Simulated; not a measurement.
```xyz
18
Lattice="3.4440 0.0000 0.0000 -1.7220 2.9826 0.0000 0.0000 0.0000 25.4066" Properties=species:S:1:pos:R:3 pbc="T T T"
Be     0.0000     0.0000    -0.0003
S      0.0000     0.0000     2.1206
Be     0.0000     3.9768     2.8274
S      0.0000     3.9768     4.9376
Be     0.0000     1.9884     5.6423
S      0.0000     1.9884     7.7536
Be     0.0000     0.0000     8.4634
S      0.0000     0.0000    10.5844
Be     0.0000     1.9884    11.2964
S      0.0000     1.9884    13.4163
Be     0.0000     0.0000    14.1231
S      0.0000     0.0000    16.2334
Be     0.0000     3.9768    16.9382
S      0.0000     3.9768    19.0494
Be     0.0000     1.9884    19.7591
S      0.0000     1.9884    21.8801
Be     0.0000     3.9768    22.5865
S      0.0000     3.9768    24.6967
```

All values below come from PBE (plane waves to 420 eV, PAW). Scalar-relativistic, without spin–orbit coupling; PBE gaps are too small against experiment. Its k-point mesh 9×9×2, Fermi–Dirac width 0.01 eV.

Problem. Which polytype is this, and how does it compare with the cubic form?

Solution. BeS 9H (hcchhcchc), stacking ACBABACBC, hexagonality 44 %, space group P3m1 (a stacking that need not occur in nature); +2.4 meV/atom against 3C, layer spacing over a = 0.8197 (ideal 0.8165).
